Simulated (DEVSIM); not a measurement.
**Schottky contact on n-type GaP**

Device: Schottky contact on n-type GaP, at 350 K.

```
layer (left to right)  material  thickness (μm)  Nd (cm⁻³)  τn (s)  τp (s)
---------------------  --------  --------------  ---------  ------  ------
1                           GaP            11.0     1.2e17  3.2e-7  3.2e-7
```

Left contact: Schottky, work function 4.72 eV, emission velocity 1.6e6 cm/s. Right contact: ohmic. Voltage is applied to the left contact. Recombination: SRH at mid-gap, radiative, Auger. Mobility is constant in doping.

This is a model device: material constants are rounded textbook-type values typed into the input, and sizes, dopings and lifetimes were drawn at random. Values at 300 K; Nc and Nv go as T^1.5, mobilities as T to minus their exponent, the gap by Varshni's rule with the affinity fixed.

| parameter | GaP |
|---|---|
| gap (eV) | 2.26 |
| affinity (eV) | 3.8 |
| permittivity | 11.1 |
| Nc (cm⁻³) | 1.8e19 |
| Nv (cm⁻³) | 1.9e19 |
| μn (cm²/Vs) | 250 |
| μp (cm²/Vs) | 150 |
| T exponent of μn | 1.6 |
| T exponent of μp | 1.98 |
| B (cm³/s) | 1e-13 |
| Cn (cm⁶/s) | 1e-30 |
| Cp (cm⁶/s) | 1e-30 |
| Varshni α (eV/K) | 0.00058 |
| Varshni β (K) | 372 |

Simulated with DEVSIM: 1D drift-diffusion, Boltzmann statistics, complete ionisation; no tunnelling, impact ionisation, image-force lowering or self-heating. Metal contacts follow the ideal Schottky-Mott rule: no Fermi-level pinning, no interface dipoles.

```yaml
potential_step_across_the_device_at_zero_bias: 0.762 V
largest_field_in_the_device_at_zero_bias: 170000 V/cm
Dark forward voltage at 1 A/cm²: 0.453 V
Dark forward voltage at 100 A/cm²: 0.625 V
```

Dark reverse current:

```json
[
 {"V (V)": "-0.40", "J (A/cm²)": "-3.2e-7"},
 {"V (V)": "-1.00", "J (A/cm²)": "-3.2e-7"},
 {"V (V)": "-2.00", "J (A/cm²)": "-3.2e-7"},
 {"V (V)": "-3.00", "J (A/cm²)": "-3.2e-7"},
 {"V (V)": "-4.00", "J (A/cm²)": "-3.2e-7"},
 {"V (V)": "-6.00", "J (A/cm²)": "-3.2e-7"},
 {"V (V)": "-8.00", "J (A/cm²)": "-3.2e-7"},
 {"V (V)": "-10.00", "J (A/cm²)": "-3.2e-7"},
 {"V (V)": "-13.00", "J (A/cm²)": "-3.3e-7"},
 {"V (V)": "-16.00", "J (A/cm²)": "-3.3e-7"},
 {"V (V)": "-20.00", "J (A/cm²)": "-3.3e-7"}
]
```

Small-signal capacitance in reverse bias (quasi-static):

```
V (V)  C (nF/cm²)
-----  ----------
-0.4         91.4
-1           73.9
-2           58.8
-3           50.3
-4           44.7
-6           37.5
-8           32.9
-10          29.7
-13          26.2
-16          23.8
-20          21.4
```
